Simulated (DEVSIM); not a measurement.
System: TiN/SiO2/p-Si capacitor, at 300 K.

```tsv
layer (left to right)	material	thickness (nm)	Na (cm⁻³)
1	SiO2	30.0	-
2	Si	620	4.2e17
```

Metal gate on the left, work function 4.7 eV. Fixed charge at the semiconductor interface 1.1e10 cm⁻² (in units of +e); no interface traps.

This is a model device: material constants are rounded textbook-type values typed into the input, and sizes, dopings and lifetimes were drawn at random. Values at 300 K.

| parameter | SiO2 | Si |
|---|---|---|
| gap (eV) | 9 | 1.124 |
| affinity (eV) | 0.9 | 4.05 |
| permittivity | 3.9 | 11.7 |
| Nc (cm⁻³) | - | 2.86e19 |
| Nv (cm⁻³) | - | 3.1e19 |

Model (solved in DEVSIM): 1D Poisson equation in equilibrium, Boltzmann statistics, complete ionisation; no quantum confinement or tunnelling. Metal contacts follow the ideal Schottky-Mott rule: no Fermi-level pinning, no interface dipoles.

Tabulate band edges, carrier densities and field at 2.5 V on the gate.

Energies count from the Fermi level of the right contact; mesh points crowd at the junctions.

```tsv
x (μm)	Ec (eV)	Ev (eV)	n (cm⁻³)	p (cm⁻³)	field (V/cm)
0.000	1.300	-7.700	< 1e2	< 1e2	770000
0.001246	1.396	-7.604	< 1e2	< 1e2	770000
0.003569	1.576	-7.424	< 1e2	< 1e2	770000
0.008340	1.945	-7.055	< 1e2	< 1e2	770000
0.01973	2.826	-6.174	< 1e2	< 1e2	770000
0.02546	3.269	-5.731	< 1e2	< 1e2	770000
0.02834	3.492	-5.508	< 1e2	< 1e2	770000
0.03004	0.470	-0.654	3.6e11	3.2e8	260000
0.03137	0.504	-0.620	9.7e10	1.2e9	250000
0.03398	0.567	-0.557	8.4e9	1.4e10	230000
0.03965	0.689	-0.435	7.5e7	1.5e12	200000
0.05764	0.938	-0.186	5000	2.3e16	81000
0.08739	1.012	-0.112	290	4.0e17	1700
0.1519	1.013	-0.111	280	4.2e17	≈ 0
0.3503	1.013	-0.111	280	4.2e17	≈ 0
0.5031	1.013	-0.111	280	4.2e17	≈ 0
0.5807	1.013	-0.111	280	4.2e17	≈ 0
0.6165	1.013	-0.111	280	4.2e17	≈ 0
0.6381	1.013	-0.111	280	4.2e17	≈ 0
0.6450	1.013	-0.111	280	4.2e17	≈ 0
0.6481	1.013	-0.111	280	4.2e17	≈ 0
0.6500	1.013	-0.111	280	4.2e17	≈ 0
```
